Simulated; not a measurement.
Start from Ce in the fcc (Cu type) structure (space group Fm-3m, No. 225; a = 4.7508 Å; relaxed with 0.1 eV smearing). Axes: x, y, z lie along the cube axes.

(Cell as relaxed with PBE.)

Levels (PAW, earlier PAW set): PBE (420 eV, spin-orbit coupling left out); PBEsol (420 eV, no spin-orbit coupling).

Each level relaxes its own structure.

```tsv
base	PBE	PBEsol
volume per atom	26.81 Å³	24.17 Å³
lattice parameter a	4.751 Å	4.590 Å
band gap	zero	zero
```

Now apply this change: biaxial strain −1.62 %, plane normal [111], relaxed out of plane (Cartesian); in-plane vectors clamped, the third vector and the atoms free.

| quantity | PBE | PBEsol |
|---|---|---|
| energy relative to the base (free energy F) | +4.7 meV/atom | +5.4 meV/atom |
| ratio −ε⊥/ε∥ | 0.09 | 0.17 |

PBE's energy relative to the base lies 0.8 meV/atom below PBEsol's; PBE's ratio −ε⊥/ε∥ lies 0.075 below PBEsol's. Neither level is exact; PBEsol is the comparison here, not a measurement.

The 4f electrons are in the valence with no U and their state was not checked, so volumes and moments can be off. No phonon test of stability was made. Seeded moments were not kept for the base. The final runs are not spin-polarised.
